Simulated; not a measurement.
# A computed series for HgTe: element substitutions

The reference is HgTe in the zinc blende structure (space group F-43m, No. 216; a = 6.5734 Å).

Each row replaces one element on all its sites; cell and atoms are relaxed.

All numbers come from Kohn–Sham DFT with the r2SCAN functional, run with PAW and 500 eV plane waves, no spin-orbit coupling, earlier PAW set.

```json
[
 {"case": "base", "density": "7.67 g/cm³", "shortest interatomic distance": "2.846 Å"},
 {"case": "Te → Sb", "density": "?", "shortest interatomic distance": "2.792 Å"},
 {"case": "Hg → Au", "density": "9.01 g/cm³", "shortest interatomic distance": "?"},
 {"case": "Te → H", "density": "?", "shortest interatomic distance": "2.148 Å"},
 {"case": "Hg → Pd", "density": "7.20 g/cm³", "shortest interatomic distance": "?"}
]
```

What belongs in the blanks?


- Te → Sb, density: 7.98 g/cm³
- Hg → Au, shortest interatomic distance: 2.688 Å
- Te → H, density: 10.97 g/cm³
- Hg → Pd, shortest interatomic distance: 2.597 Å

Stability against distortions was not tested. As relaxed here, HgSb, AuTe, HgH and PdTe are hypothetical phases, not in the database extracts checked. All final runs are without spin polarisation. An odd electron count without spin: HgSb, AuTe and HgH.
